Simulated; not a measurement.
**Effect of pressure 0.3 GPa on Si**

Base system: Si (space group Ia-3, No. 206; a = 6.6016 Å).

One thing is altered: cell and atoms relaxed at a pressure of 0.3 GPa.

Calculations: unnamed code, PBEsol, PAW, cutoff 420 eV, no SOC. Γ-centred 10×10×10 mesh, Fermi–Dirac width 0.05 eV.

The density stays essentially unchanged (2.59 g/cm³ against 2.60 g/cm³) and the band gap is still zero.

Cost of the whole job for the changed cell (relaxation, final SCF and bands): around 40 core-seconds (rough).

Load acts through the strain it causes; cell and atoms are relaxed under it. No phonon test of stability was made. This is not the structure that Si has at room temperature and ambient pressure. The zero or small gap of Si can change with the level of theory.
